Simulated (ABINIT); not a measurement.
ABINIT 10.0.3, DFT, PBE, plane waves, JTH v2.0 PBE PAW: TiPt (from the phase in space group 221, mp-11552), 2 atoms. Basis and mesh were picked for this test and aren't claimed converged.

```
Quantity                                                           Result
----------------------------------------  -------------------------------
cell                                      3.18, 3.18, 3.18 Å; 90, 90, 90°
task                                                                  scf
ecut                                                                22 Ha
pawecutdg                                                           44 Ha
nband                                                                  16
k mesh (ngkpt)                                                      8×8×8
shiftk                                                              0×0×0
nstep                                                                 100
tolvrs                                                              1e-09
occopt                                                                  3
tsmear                                                           0.005 Ha
prtwf                                                                   0
prtden                                                                  0
paral_kgb                                                               1
ranks over k-points and spins (np_spkpt)                                2
ranks over bands (npband)                                               1
ranks over FFT planes (npfft)                                           1
bands a rank in one block (bandpp)                                     16
wfoptalg                                                              114
nline                                                         4 (default)
kptopt                                                        1 (default)
k-points after symmetry                                                35
bands                                                                  16
symmetry operations                                                    48
```

Settings of this run: diemac = 1e+06, iscf = 12, iprcel = 0, dielng = 1.07748; 2 ranks.

```
iteration  deltaE (Ha)     residm      nres2
---------  -----------  ---------  ---------
1           -8.580E+01  2.242E-04  1.651E+01
2           -6.452E-03  3.672E-06  5.410E+01
3           -5.600E-01  1.017E-04  1.073E+02
4           -4.229E-01  6.998E-05  6.387E+02
5           -4.292E+00  1.099E-02  7.870E+02
6            3.944E+00  4.315E-03  6.009E+02
7           -2.776E+00  4.720E-03  5.207E+02
8            3.238E+00  1.726E-02  3.633E+02
9           -1.776E+00  4.722E-03  3.375E+02
10           1.748E+00  1.649E-02  4.276E+02
11          -2.490E+00  2.149E-03  4.465E+02
12           2.419E+00  2.038E-02  4.324E+02
13          -2.335E+00  4.326E-03  4.280E+02
14           2.372E+00  1.647E-02  4.149E+02
…                    …          …          …
51          -2.265E+00  4.871E-03  4.120E+02
52           2.313E+00  2.874E-02  4.022E+02
53          -2.226E+00  2.407E-03  4.066E+02
54           2.179E+00  3.147E-02  4.274E+02
55          -2.354E+00  4.167E-03  4.255E+02
56           2.389E+00  1.756E-02  4.057E+02
57          -2.207E+00  3.555E-03  3.985E+02
58           2.237E+00  2.386E-02  3.983E+02
…                    …          …          …
93          -2.384E+00  3.147E-03  4.298E+02
94           2.420E+00  2.978E-02  4.045E+02
95          -2.203E+00  2.917E-03  4.001E+02
96           2.210E+00  1.620E-02  4.082E+02
97          -2.284E+00  2.418E-03  4.159E+02
98           2.236E+00  1.383E-02  4.286E+02
99          -2.360E+00  2.566E-03  4.308E+02
100          2.366E+00  2.173E-02  4.206E+02
```

It was not converged within nstep = 100 iterations.

Task: Which change of settings makes this cycle converge?

Result: One answer among several that fit: iscf = 14 (14 SCF iterations) or iscf = 13 (16 SCF iterations), all else kept. Going back to the default, iscf = 17, with all else kept, also works and takes the fewest iterations of all runs of this system (11). Counts are of single runs.
